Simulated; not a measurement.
Al on the Si site + 1 H in 2H silicon carbide. Method: PBE, PAW (plane waves to 420 eV).

The input as run:

Input:
```yaml
crystal:
  lattice:
    - [9.27650031, 0.0, 0.0]
    - [0.0, 10.7115799, 0.0]
    - [0.0, 0.0, 10.14789186]
  atoms:
    - { symbol: Al, position: [-0.0027375818, 0.1361352713, 0.0111069813] }
    - { symbol: Si, position: [0.005488285, 0.3341286931, 0.2530609415] }
    - { symbol: Si, position: [0.1626585871, 0.0800195837, 0.2530908602] }
    - { symbol: Si, position: [0.1664451363, 0.4116717999, -0.0026302771] }
    - { symbol: C, position: [0.0012169912, 0.1694178008, 0.1829138171] }
    - { symbol: C, position: [-0.000448458, 0.3336774117, 0.43864079] }
    - { symbol: C, position: [0.1675598286, 0.08303304, 0.4381321635] }
    - { symbol: C, position: [0.1666817433, 0.4113146871, 0.186275391] }
    - { symbol: Si, position: [-0.0002124278, 0.1672359132, 0.4994271657] }
    - { symbol: Si, position: [0.0039210255, 0.3376468823, 0.7488558865] }
    - { symbol: Si, position: [0.1622267007, 0.0845479939, 0.7541510789] }
    - { symbol: Si, position: [0.1672305784, 0.4168920661, 0.4993660774] }
    - { symbol: C, position: [0.0045292109, 0.1630487677, 0.6861991283] }
    - { symbol: C, position: [0.0058515083, 0.3596291465, 0.9306365508] }
    - { symbol: C, position: [0.1610565756, 0.0860182885, 0.9372380999] }
    - { symbol: C, position: [0.1663110668, 0.4171438487, 0.6886225259] }
    - { symbol: Si, position: [-0.0004921064, 0.6659887538, 0.0003251207] }
    - { symbol: Si, position: [0.0005425705, 0.8330432825, 0.2493794059] }
    - { symbol: Si, position: [0.1671963268, 0.5828414304, 0.249518423] }
    - { symbol: Si, position: [0.1605572389, 0.9162917491, 0.0019472452] }
    - { symbol: C, position: [0.000776805, 0.6669175237, 0.187482419] }
    - { symbol: C, position: [-0.0000282708, 0.8325358418, 0.4382864627] }
    - { symbol: C, position: [0.1665924203, 0.583487189, 0.4388192695] }
    - { symbol: C, position: [0.1655663073, 0.9211368002, 0.1845085524] }
    - { symbol: Si, position: [0.0005715993, 0.6665351074, 0.4993421834] }
    - { symbol: Si, position: [0.0003819704, 0.8337140628, 0.7493344114] }
    - { symbol: Si, position: [0.1666638776, 0.5830631046, 0.7508843796] }
    - { symbol: Si, position: [0.1657901461, 0.9163026561, 0.5000468426] }
    - { symbol: C, position: [-0.0008622082, 0.6665308215, 0.6875816328] }
    - { symbol: C, position: [0.0057916025, 0.8356677913, 0.9370833172] }
    - { symbol: C, position: [0.1669921768, 0.5831056604, 0.9387598996] }
    - { symbol: C, position: [0.1666312849, 0.9162935464, 0.6871702523] }
    - { symbol: Si, position: [0.3363083774, 0.1715266531, 0.0011435154] }
    - { symbol: Si, position: [0.332520099, 0.333012599, 0.2503874016] }
    - { symbol: Si, position: [0.4994862706, 0.0833778215, 0.2492948804] }
    - { symbol: Si, position: [0.4992544692, 0.4161870058, 0.0003102385] }
    - { symbol: C, position: [0.3272907664, 0.1658882072, 0.1898875682] }
    - { symbol: C, position: [0.3325898136, 0.3327866058, 0.4380732983] }
    - { symbol: C, position: [0.4996324057, 0.0839180215, 0.4374366165] }
    - { symbol: C, position: [0.4990379312, 0.4165775929, 0.1879429944] }
    - { symbol: Si, position: [0.3340764622, 0.1665109169, 0.4994988512] }
    - { symbol: Si, position: [0.3329711474, 0.3341155254, 0.7500024231] }
    - { symbol: Si, position: [0.5006271765, 0.0827404083, 0.7502931944] }
    - { symbol: Si, position: [0.4993753072, 0.4173055614, 0.5000311561] }
    - { symbol: C, position: [0.3338602726, 0.1665698398, 0.6886885785] }
    - { symbol: C, position: [0.3280067268, 0.3304520161, 0.9394101392] }
    - { symbol: C, position: [0.500304983, 0.0826830872, 0.9384685614] }
    - { symbol: C, position: [0.4997819774, 0.4171875738, 0.6872712898] }
    - { symbol: Si, position: [0.3324452128, 0.6663995429, 0.0002700579] }
    - { symbol: Si, position: [0.3337594357, 0.8340761469, 0.2498836115] }
    - { symbol: Si, position: [0.5003981605, 0.5825716208, 0.2500122444] }
    - { symbol: Si, position: [0.5004684866, 0.9161624614, -0.0005233677] }
    - { symbol: C, position: [0.332963447, 0.6671200766, 0.1872743598] }
    - { symbol: C, position: [0.3327118452, 0.8328585024, 0.437472101] }
    - { symbol: C, position: [0.4994955948, 0.5835904859, 0.4372546932] }
    - { symbol: C, position: [0.5000742882, 0.916087465, 0.1885731413] }
    - { symbol: Si, position: [0.3335205243, 0.6672461987, 0.5006609236] }
    - { symbol: Si, position: [0.3334953392, 0.8339804266, 0.7505969789] }
    - { symbol: Si, position: [0.5001666244, 0.5834635529, 0.7491825416] }
    - { symbol: Si, position: [0.5001815258, 0.9160115961, 0.5005812273] }
    - { symbol: C, position: [0.3323661812, 0.6666261031, 0.6879227004] }
    - { symbol: C, position: [0.333495843, 0.833642718, 0.9387567413] }
    - { symbol: C, position: [0.4996195034, 0.5832140502, 0.9387629262] }
    - { symbol: C, position: [0.5001763886, 0.9160246772, 0.6884773246] }
    - { symbol: Si, position: [0.6728107232, 0.1650577579, -0.0006909591] }
    - { symbol: Si, position: [0.6662117162, 0.3336132619, 0.2507730904] }
    - { symbol: Si, position: [0.8269174848, 0.0840438187, 0.2501138358] }
    - { symbol: Si, position: [0.8344254899, 0.4134506729, 0.004785767] }
    - { symbol: C, position: [0.6618934722, 0.1701083123, 0.1896472725] }
    - { symbol: C, position: [0.6670214133, 0.3338641936, 0.4385410396] }
    - { symbol: C, position: [0.8331918302, 0.0841445124, 0.4379085674] }
    - { symbol: C, position: [0.8381842131, 0.4174842685, 0.1917729373] }
    - { symbol: Si, position: [0.6672283578, 0.167172177, 0.5005296201] }
    - { symbol: Si, position: [0.6665480151, 0.3340000087, 0.7505800863] }
    - { symbol: Si, position: [0.8328657851, 0.0779296398, 0.7485641951] }
    - { symbol: Si, position: [0.8338036537, 0.4170398172, 0.499380125] }
    - { symbol: C, position: [0.6661964849, 0.1661770765, 0.6873939058] }
    - { symbol: C, position: [0.6690997885, 0.3378966711, 0.9353817164] }
    - { symbol: C, position: [0.828170827, 0.0815846221, 0.9410123761] }
    - { symbol: C, position: [0.8335752233, 0.4158925917, 0.6881463624] }
    - { symbol: Si, position: [0.6664533474, 0.6674618753, 0.0002388687] }
    - { symbol: Si, position: [0.6669174894, 0.8339541212, 0.2506026639] }
    - { symbol: Si, position: [0.8339211733, 0.5831121103, 0.2507103635] }
    - { symbol: Si, position: [0.8388401187, 0.9161514217, 0.0030999398] }
    - { symbol: C, position: [0.6658404783, 0.6662918513, 0.1877456047] }
    - { symbol: C, position: [0.6659281322, 0.8328355236, 0.4376796409] }
    - { symbol: C, position: [0.8330307853, 0.5825190063, 0.4378819912] }
    - { symbol: C, position: [0.8343230569, 0.9222154268, 0.1876907537] }
    - { symbol: Si, position: [0.6664050039, 0.6658636076, 0.500178754] }
    - { symbol: Si, position: [0.6664781153, 0.8325237803, 0.750186521] }
    - { symbol: Si, position: [0.8341147352, 0.5830376008, 0.7496260498] }
    - { symbol: Si, position: [0.8336449135, 0.9171143872, 0.499354428] }
    - { symbol: C, position: [0.6669550107, 0.6674688367, 0.6881372525] }
    - { symbol: C, position: [0.6657476678, 0.833432592, 0.9376985489] }
    - { symbol: C, position: [0.8327239343, 0.5837976494, 0.9374891981] }
    - { symbol: C, position: [0.8331589636, 0.9169648839, 0.6887751272] }
    - { symbol: H, position: [0.0035268039, 0.2688793061, -0.033299449] }
  host:
    repeats: [3, 2, 2]
    atoms:
      - { symbol: Si, position: [0.0, 0.3333257, 0.000092] }
      - { symbol: Si, position: [0.0, 0.6666743, 0.500092] }
      - { symbol: Si, position: [0.5, 0.1666743, 0.500092] }
      - { symbol: Si, position: [0.5, 0.8333257, 0.000092] }
      - { symbol: C, position: [0.0, 0.3333712, 0.375908] }
      - { symbol: C, position: [0.0, 0.6666288, 0.875908] }
      - { symbol: C, position: [0.5, 0.1666288, 0.875908] }
      - { symbol: C, position: [0.5, 0.8333712, 0.375908] }
basis:
  ecutwfc: 420
  ecutrho_ratio: 4
  xc_grid: 2
kpoints:
  mp_grid: { grid: [2, 2, 2], shift: [0.5, 0.5, 0.5] }
hamiltonian:
  xc: pbe
  dispersion: none
  pseudopotentials: { kind: paw }
scf:
  n_extra_bands: 15
  occupations: { method: fermi_dirac, width: 0.01 }
relax:
  f_tol: 0.02
  max_steps: 90
checkpoint:
  write: qp0m0.run
  write_every: 1000
output:
  forces: true
```

Log, shortened and rounded:

```
Relaxation: its limit of steps is 90 (relax.max_steps)
WARN dft: RAYON_NUM_THREADS=4 ignored (pool sized by the plan → 4); use --threads N
Pseudopotentials: kind: paw
Pseudopotential: Al, paw, valence charge 3
Pseudopotential: Si, paw, valence charge 4
Pseudopotential: C, paw, valence charge 4
Pseudopotential: H, paw, valence charge 1
Functional definition: PBE
Crystal: 97 atoms, lattice volume = 1008.355 Å³
Basis set: ecut = 420 eV, 19729 PW (Γ), exchange–correlation on 128×144×144 points (8 copies of the dense FFT grid, shifted against one another)
Bands: 207, of which v1, the nominal top of the filled ones, is band 192 counted from 1 (191 counted from 0)
Symmetry: 1 space group operations
Space group: P1 (ITA 1), of the structure as read, at distance tolerance 1.0e-4 Å
k-points: 4 of 8 (time reversal used)
Initial density: superposition of atomic densities (neutral atoms: chi_scale 0, normalization atom), corrected by the library's trained network
Initial wavefunctions: pseudopotential atomic-orbital guess
Eigensolver: davidson
Functional: x = pbe(κ = 0.804, μ = 0.219515), c = pbe(β = 0.066725)
SCF iter   1: F=—  HF=-42496.410600 eV  |F-HF|=—  |Δ(HF+E_count)|=         —  Δρ=3.00e-3  dr2=1.26e-1  ethr=1.77e-3  ⟨swp⟩=6.0  Hψ=4113  notcnv=0
all-band conjugate gradients solve this SCF's bands
preconditioner: auto → Resta (q_TF=auto, 2.323 Å⁻¹)
SCF iter   2: F=—  HF=-42496.395184 eV  |F-HF|=—  |Δ(HF+E_count)|=   1.54e-2  Δρ=1.31e-3  dr2=2.28e-2  ethr=3.29e-5  ⟨swp⟩=3.0  Hψ=1435  notcnv=0  defer=44
SCF iter   3: F=—  HF=-42496.394396 eV  |F-HF|=—  |Δ(HF+E_count)|=   7.88e-4  Δρ=4.09e-4  dr2=1.98e-3  ethr=5.93e-6  ⟨swp⟩=3.0  Hψ=1305  notcnv=0  defer=44
SCF iter   4: F=—  HF=-42496.397469 eV  |F-HF|=—  |Δ(HF+E_count)|=   3.07e-3  Δρ=9.04e-5  dr2=8.89e-5  ethr=5.15e-7  ⟨swp⟩=2.0  Hψ=1556  notcnv=0  defer=44
iter 5 did not close the SCF: its close was put off for the readings that it lacked (scf_convergence_deferred on its scf_iter line)
SCF iter   5: F=-42496.397475 eV  HF=-42496.397476 eV  |F-HF|=3.93e-7  |Δ(HF+E_count)|=   6.26e-6  Δρ=3.02e-5  dr2=9.81e-6  ethr=2.32e-8  ⟨swp⟩=2.0  Hψ=1552  notcnv=0  defer=44
SCF iter   6: F=-42496.397479 eV  HF=-42496.397478 eV  |F-HF|=3.04e-7  |Δ(HF+E_count)|=   2.75e-6  Δρ=6.84e-6  dr2=4.51e-7  ethr=2.55e-9  ⟨swp⟩=2.0  Hψ=2876  notcnv=0
SCF 1 converged in 6 iterations: F = -42496.397479 eV  dr2 = 4.51e-7
[...]
  atom  24  C      0.00060738    -0.00246853    -0.00139976
  atom  25  Si     0.00044255    -0.00562570    -0.00114903
  atom  26  Si    -0.00343623    -0.00273227    -0.00219069
  atom  27  Si     0.00019848    -0.00259698    -0.00152961
  atom  28  Si    -0.00157389     0.00224857    -0.00215853
  atom  29  C     -0.00138123     0.00140547     0.00076713
  atom  30  C      0.00069562    -0.00276078    -0.00014946
  atom  31  C     -0.00288771     0.00477630    -0.00077227
  atom  32  C      0.00096351    -0.00273358     0.00061622
  atom  33  Si     0.00469489     0.00372713     0.00022156
  atom  34  Si    -0.00261529     0.00544942    -0.00094725
  atom  35  Si     0.00513818     0.00230839     0.00079945
  atom  36  Si     0.00178637    -0.00523507    -0.00134206
  atom  37  C     -0.00312787    -0.00350820    -0.00087604
  atom  38  C     -0.00000409    -0.00342639     0.00049637
  atom  39  C     -0.00193677    -0.00299780    -0.00056870
  atom  40  C     -0.00121298     0.00119245     0.00074350
  atom  41  Si     0.00237017     0.00429884    -0.00100245
  atom  42  Si     0.00158044     0.00817748     0.00012071
  atom  43  Si     0.00470587     0.00414560    -0.00332818
  atom  44  Si     0.00162200    -0.00057494     0.00143181
  atom  45  C     -0.00185242    -0.00543183     0.00048252
  atom  46  C     -0.00203998    -0.00069212     0.00149574
  atom  47  C     -0.00700639    -0.00363261    -0.00011687
  atom  48  C     -0.00061976    -0.00005706     0.00109024
  atom  49  Si     0.00732350    -0.00356713    -0.00051503
  atom  50  Si     0.00092329    -0.00315892    -0.00018056
  atom  51  Si     0.00351707    -0.00350977     0.00100411
  atom  52  Si     0.00917614     0.00244980    -0.00004593
  atom  53  C     -0.00186947     0.00351865    -0.00099581
  atom  54  C      0.00034701     0.00156824     0.00008949
  atom  55  C     -0.00096842     0.00289094     0.00039756
  atom  56  C     -0.00338656     0.00113065    -0.00080477
  atom  57  Si    -0.00044802    -0.00654248    -0.00140666
  atom  58  Si     0.00015157    -0.00429679    -0.00379045
  atom  59  Si     0.00147866    -0.00405868    -0.00068433
  atom  60  Si     0.00090527     0.00235037    -0.00186680
  atom  61  C     -0.00124304     0.00394858     0.00110430
  atom  62  C     -0.00303788    -0.00182038    -0.00045338
  atom  63  C     -0.00625492     0.00339722     0.00066305
  atom  64  C     -0.00217216     0.00047596     0.00107163
  atom  65  Si     0.00871211     0.00527653     0.00136195
  atom  66  Si     0.00282074     0.00316452     0.00022227
  atom  67  Si     0.00189431     0.00349163    -0.00026879
  atom  68  Si     0.00537219    -0.01213279     0.00080609
  atom  69  C     -0.00372713    -0.00298214    -0.00016427
  atom  70  C     -0.00006739    -0.00208844     0.00016472
  atom  71  C     -0.00134195    -0.00367700    -0.00220581
  atom  72  C     -0.00160650     0.00158184     0.00065107
  atom  73  Si     0.00097406     0.00579034     0.00177913
  atom  74  Si    -0.00152144     0.00225227    -0.00092117
  atom  75  Si    -0.00180675     0.00665425    -0.00169500
  atom  76  Si    -0.00238449    -0.00027715     0.00134164
  atom  77  C     -0.00016782    -0.00457316     0.00168036
  atom  78  C     -0.00247691     0.00006807     0.00188613
  atom  79  C     -0.00120613    -0.00382830     0.00159493
  atom  80  C     -0.00014682     0.00095722     0.00048780
  atom  81  Si     0.00796842    -0.00805965    -0.00165653
  atom  82  Si     0.00360732    -0.00659858    -0.00035270
  atom  83  Si     0.00288781    -0.00629076     0.00099401
  atom  84  Si     0.00127015     0.01284539    -0.00010086
  atom  85  C     -0.00391798     0.00575320     0.00088886
  atom  86  C     -0.00129768     0.00273834    -0.00009573
  atom  87  C      0.00022157     0.00340985     0.00056359
  atom  88  C      0.00050425    -0.00220753    -0.00035142
  atom  89  Si     0.00034753    -0.00644509    -0.00037078
  atom  90  Si     0.00345883    -0.00580605    -0.00203823
  atom  91  Si     0.00466805    -0.00396633    -0.00078263
  atom  92  Si     0.00060587     0.00310398    -0.00010693
  atom  93  C     -0.00276603     0.00491390     0.00029211
  atom  94  C     -0.00622837     0.00296741     0.00026446
  atom  95  C     -0.00825549     0.00674458     0.00055310
  atom  96  C      0.00063490    -0.00292145     0.00037675
  atom  97  H      0.00150575    -0.00492727     0.00337643
  max |Σ_I F_I| component: 8.90e-5 eV/Å
--- Band table ---
  band table: none
--- Relaxed structure (15 steps of the walk, 15 accepted, 0 SCFs on fresh bases) ---
  F+E_penalty+E_count = -42499.24830144 eV   max|allowed force component| = 1.719e-2 eV/Å
  atoms:
    - { symbol: Al, position: [-0.009577, 0.144854, 0.013078] }
    - { symbol: Si, position: [-0.000254, 0.333076, 0.252183] }
    - { symbol: Si, position: [0.165749, 0.083328, 0.253604] }
    - { symbol: Si, position: [0.171603, 0.425322, 0.001334] }
    - { symbol: C, position: [-0.001732, 0.166496, 0.201333] }
    - { symbol: C, position: [-0.000324, 0.334866, 0.439945] }
    - { symbol: C, position: [0.166562, 0.083055, 0.440983] }
    - { symbol: C, position: [0.166149, 0.417615, 0.188282] }
    - { symbol: Si, position: [-0.001024, 0.166911, 0.501141] }
    - { symbol: Si, position: [-0.001178, 0.338372, 0.741888] }
    - { symbol: Si, position: [0.166041, 0.083177, 0.751147] }
    - { symbol: Si, position: [0.167156, 0.418082, 0.499264] }
    - { symbol: C, position: [-0.001504, 0.168363, 0.689938] }
    - { symbol: C, position: [0.006127, 0.344918, 0.930234] }
    - { symbol: C, position: [0.170841, 0.079944, 0.936526] }
    - { symbol: C, position: [0.167823, 0.418986, 0.686137] }
    - { symbol: Si, position: [-0.000234, 0.667539, 0.000420] }
    - { symbol: Si, position: [-0.000886, 0.833789, 0.250379] }
    - { symbol: Si, position: [0.166337, 0.584423, 0.250568] }
    - { symbol: Si, position: [0.167454, 0.916048, 5.47822e-05] }
    - { symbol: C, position: [-0.000468, 0.666982, 0.188080] }
    - { symbol: C, position: [-0.000876, 0.833764, 0.438267] }
    - { symbol: C, position: [0.166347, 0.584528, 0.437897] }
    - { symbol: C, position: [0.165940, 0.917006, 0.188655] }
    - { symbol: Si, position: [-0.000665, 0.667301, 0.500123] }
    - { symbol: Si, position: [-0.001054, 0.833820, 0.750763] }
    - { symbol: Si, position: [0.167014, 0.585144, 0.749631] }
    - { symbol: Si, position: [0.165965, 0.916540, 0.501260] }
    - { symbol: C, position: [-0.000647, 0.667133, 0.688216] }
    - { symbol: C, position: [-0.001492, 0.833618, 0.938651] }
    - { symbol: C, position: [0.168563, 0.588160, 0.937725] }
    - { symbol: C, position: [0.165610, 0.916583, 0.688542] }
    - { symbol: Si, position: [0.331085, 0.165479, 0.000985] }
    - { symbol: Si, position: [0.332946, 0.333231, 0.250161] }
    - { symbol: Si, position: [0.498672, 0.083460, 0.250809] }
    - { symbol: Si, position: [0.500074, 0.415884, 0.000314] }
    - { symbol: C, position: [0.331728, 0.166676, 0.189030] }
    - { symbol: C, position: [0.332838, 0.333546, 0.437820] }
    - { symbol: C, position: [0.498848, 0.083608, 0.438603] }
    - { symbol: C, position: [0.499660, 0.416562, 0.188044] }
    - { symbol: Si, position: [0.332616, 0.166958, 0.501255] }
    - { symbol: Si, position: [0.332711, 0.333898, 0.750111] }
    - { symbol: Si, position: [0.498573, 0.084075, 0.751361] }
    - { symbol: Si, position: [0.499388, 0.416815, 0.500128] }
    - { symbol: C, position: [0.332333, 0.167508, 0.688642] }
    - { symbol: C, position: [0.332175, 0.333780, 0.938529] }
    - { symbol: C, position: [0.497310, 0.083669, 0.939062] }
    - { symbol: C, position: [0.499368, 0.417010, 0.688179] }
    - { symbol: Si, position: [0.335200, 0.668234, 0.000585] }
    - { symbol: Si, position: [0.332665, 0.833777, 0.250704] }
    - { symbol: Si, position: [0.499620, 0.583230, 0.250419] }
    - { symbol: Si, position: [0.499150, 0.916782, 0.000577] }
    - { symbol: C, position: [0.333353, 0.667055, 0.188366] }
    - { symbol: C, position: [0.332761, 0.833754, 0.438507] }
    - { symbol: C, position: [0.499459, 0.583393, 0.438206] }
    - { symbol: C, position: [0.499262, 0.916794, 0.188536] }
    - { symbol: Si, position: [0.333189, 0.667387, 0.500201] }
    - { symbol: Si, position: [0.332880, 0.834040, 0.750692] }
    - { symbol: Si, position: [0.499579, 0.583523, 0.750226] }
    - { symbol: Si, position: [0.499210, 0.917144, 0.500786] }
    - { symbol: C, position: [0.333534, 0.667633, 0.687951] }
    - { symbol: C, position: [0.333999, 0.832994, 0.938392] }
    - { symbol: C, position: [0.499824, 0.581952, 0.938138] }
    - { symbol: C, position: [0.499299, 0.917467, 0.688706] }
    - { symbol: Si, position: [0.663612, 0.164588, 0.000469] }
    - { symbol: Si, position: [0.665897, 0.332708, 0.250239] }
    - { symbol: Si, position: [0.831271, 0.083129, 0.254496] }
    - { symbol: Si, position: [0.832391, 0.414355, 0.001372] }
    - { symbol: C, position: [0.665567, 0.166300, 0.188854] }
    - { symbol: C, position: [0.665938, 0.333427, 0.437833] }
    - { symbol: C, position: [0.831108, 0.082918, 0.441398] }
    - { symbol: C, position: [0.833486, 0.415930, 0.188170] }
    - { symbol: Si, position: [0.664992, 0.166878, 0.501192] }
    - { symbol: Si, position: [0.665729, 0.333282, 0.750093] }
    - { symbol: Si, position: [0.830670, 0.083179, 0.750665] }
    - { symbol: Si, position: [0.831919, 0.417678, 0.499137] }
    - { symbol: C, position: [0.664786, 0.167404, 0.688193] }
    - { symbol: C, position: [0.666955, 0.331926, 0.938199] }
    - { symbol: C, position: [0.819876, 0.076857, 0.934720] }
    - { symbol: C, position: [0.830552, 0.418476, 0.686315] }
    - { symbol: Si, position: [0.666055, 0.664600, 0.000434] }
    - { symbol: Si, position: [0.665765, 0.833297, 0.250550] }
    - { symbol: Si, position: [0.833052, 0.583452, 0.249865] }
    - { symbol: Si, position: [0.828954, 0.914386, -0.000121] }
    - { symbol: C, position: [0.666245, 0.666297, 0.188168] }
    - { symbol: C, position: [0.665555, 0.833375, 0.438408] }
    - { symbol: C, position: [0.832701, 0.583966, 0.437540] }
    - { symbol: C, position: [0.832145, 0.916902, 0.188636] }
    - { symbol: Si, position: [0.665940, 0.666969, 0.500184] }
    - { symbol: Si, position: [0.665641, 0.833465, 0.750659] }
    - { symbol: Si, position: [0.832528, 0.584045, 0.750053] }
    - { symbol: Si, position: [0.832166, 0.916284, 0.501260] }
    - { symbol: C, position: [0.665991, 0.667076, 0.688160] }
    - { symbol: C, position: [0.664238, 0.830076, 0.938452] }
    - { symbol: C, position: [0.834366, 0.581006, 0.938291] }
    - { symbol: C, position: [0.832444, 0.916433, 0.688269] }
    - { symbol: H, position: [0.075864, 0.260284, -0.073932] }
```
